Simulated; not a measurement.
Take Rb in the bcc (W type) structure (space group Im-3m, No. 229; a = 5.5751 Å) as the base.

Levels (PAW): PBEsol (420 eV, no spin-orbit coupling); r2SCAN (500 eV, no spin-orbit coupling).

The geometry is relaxed with PBEsol.

```
Property          Result
---------------  -------
PBEsol pressure  0.0 GPa
```

### Question
How does going to r2SCAN change the pressure?

### Answer
The pressure goes from zero to 0.3 GPa.

Single points use the geometry relaxed with PBEsol. Their cutoffs differ, which shifts pressures a little. Stability against distortions was not tested. The final runs are not spin-polarised.
